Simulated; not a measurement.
Surface energy of the (0001) surface of CoSn in its 1x1 cell (cut with top plane 3 Co + Sn, bottom plane 2 Sn), outermost plane spacing 2.12 Å in the ideal cut, worked from total energies, which count from the potentials' own zero.

These are PBEsol, at the PBE geometry (plane waves to 420 eV, PAW) values and carry that method's errors.

Slab: 18 atoms, Co9Sn9, 10.6 Å thick at the start; k 8x8x1, smearing 0.1 eV, dipole-corrected; single point; on the structure that PBE left under its start's symmetry; no spin (magnetic order not tried), no spin-orbit, no U.

| quantity | value |
|---|---|
| slab, Co9Sn9 | -99382.9530 eV |
| bulk cell, Co3Sn3, on the slab's in-plane mesh | -33129.1310 eV |
| area of one face | 24.283 Å² |

Task: What surface energy follows, as the mean over the slab's two faces?

Result: the slab holds N = 3 bulk cells, so E(slab) − N·E(bulk) = 4.440 eV. Divided by 2A = 48.57 Å² this is 91.4 meV/Å², and with 1 eV/Å² = 16.02 J/m², γ = 1.46 J/m².
